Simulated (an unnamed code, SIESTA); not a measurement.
A SIESTA input for a self-consistent single point of NiB₂W₂ (P1, 5 atoms in the cell) (DFT, LDA PW92, numerical atomic orbitals DZP, PseudoDojo LDA standard norm-conserving potentials (rewritten from UPF to PSML)):

```
# files in the folder: Ni.psml B.psml W.psml (PseudoDojo LDA standard)
SystemName  Ni(BW)2
SystemLabel Ni(BW)2

NumberOfAtoms                5
NumberOfSpecies              3
%block ChemicalSpeciesLabel
  1 28 Ni
  2 5 B
  3 74 W
%endblock ChemicalSpeciesLabel
LatticeConstant              1.0 Bohr
%block LatticeVectors
    -2.969413587    4.230044216    6.573177998
     2.969413587   -4.230044216    6.573177998
     2.969413587    4.230044216   -6.573177998
%endblock LatticeVectors
AtomicCoordinatesFormat      Ang
%block AtomicCoordinatesAndAtomicSpecies
    -0.063339386   -0.016884576   -0.019823265  1
     0.054893401    0.977720564    3.481889160  2
     1.610563653    1.316714849   -0.013697845  2
    -0.050391495    2.215760857    1.441783374  3
     1.590965826   -0.016425695    2.066600576  3
%endblock AtomicCoordinatesAndAtomicSpecies

XC.functional                LDA
XC.authors                   PW92
PAO.BasisSize                DZP
PAO.EnergyShift              0.01 Ry
MeshCutoff                   300 Ry
%block kgrid.MonkhorstPack
    8   0   0  0.0
    0   8   0  0.0
    0   0   8  0.0
%endblock kgrid.MonkhorstPack
OccupationFunction           FD
ElectronicTemperature        100.0 meV

MaxSCFIterations             150
SCF.Mixer.Method             Broyden
SCF.Mixer.Weight             0.1
SCF.Mixer.History            8
SCF.DM.Tolerance             1.0E-04
Diag.ParallelOverK           true
WriteForces                  true
```

### Question
Write the same calculation as an input for the unnamed code.

### Answer
One input that does it (others would too):

Unnamed-code input:
```yaml
crystal:
  lattice:
    - [-1.571346, 2.238443, 3.478376]
    - [1.571346, -2.238443, 3.478376]
    - [1.571346, 2.238443, -3.478376]
  atoms:
    - { symbol: Ni, position_ang: [-0.063339, -0.016885, -0.019823] }
    - { symbol: B, position_ang: [0.054893, 0.977721, 3.481889] }
    - { symbol: B, position_ang: [1.610564, 1.316715, -0.013698] }
    - { symbol: W, position_ang: [-0.050391, 2.215761, 1.441783] }
    - { symbol: W, position_ang: [1.590966, -0.016426, 2.066601] }
kpoints:
  mp_grid: { grid: [8, 8, 8] }
hamiltonian:
  xc: lda
  pseudopotentials: { paw: { folder: ./paw }, kind: paw }
scf:
  occupations: { method: fermi_dirac, width: 0.1 }
output:
  forces: true
  eigenvalues: true
  stress: true
```

Basis settings and potentials, where a program has them, do not carry over. This input uses DFT, LDA (PW92), plane waves, PAW files made with PBE. LDA parametrisations can differ slightly between programs.

The starting cell comes from a database of computed structures (which also holds hypothetical and non-ambient phases and stackings), without a prior relaxation at this level. Its lattice was rescaled by a random factor within 2.5 % of one. For this run, on top of that: atoms moved at random.
